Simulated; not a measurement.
An input (r2SCAN+rVV10 (PAW, no SOC)):

Input:
```yaml
crystal:
  lattice:
    - [3.7762579071, 0, 0]
    - [-1.8881289536, 3.2703352788, 0]
    - [0, 0, 6.56455855]
  atoms:
    - { symbol: Ti, position: [0, 0, 0] }
    - { symbol: Te, position: [0.3333333333, 0.6666666667, 0.2584097826] }
    - { symbol: Te, position: [0.6666666667, 0.3333333333, 0.7415902174] }
basis: { ecutwfc: 500, ecutrho_ratio: 4, xc_grid: 4, fft_grid_basis: typed }
kpoints: { mp_grid: { grid: [14, 14, 7] } }
hamiltonian:
  xc: r2scan
  dispersion: rvv10
  pseudopotentials: { kind: paw }
scf: { occupations: { method: fermi_dirac, width: 0.05 } }
relax: { f_tol: 0.01, max_steps: 60, cell: { stress_tol: 0.02, p_target: 0.7 } }
output: { forces: true, stress: true }
checkpoint: { write: state.ck, write_every: 1000 }
```

Q: Which symmetry and how many k-points will the program report, and about how many plane waves at Γ?

A: Space group P-3m1 (ITA 164) with 12 operations, k-points 144 of 1372, and 2027 plane waves at Γ.

Load acts through the strain it causes; cell and atoms are relaxed under it. Stability against distortions was not tested. The final runs are not spin-polarised. The cell was made from TiTe$_{2}$ in the CdI2 type structure (space group P-3m1, No. 164; layered, stacked along the Cartesian z axis) by this change: pressure 0.7 GPa.
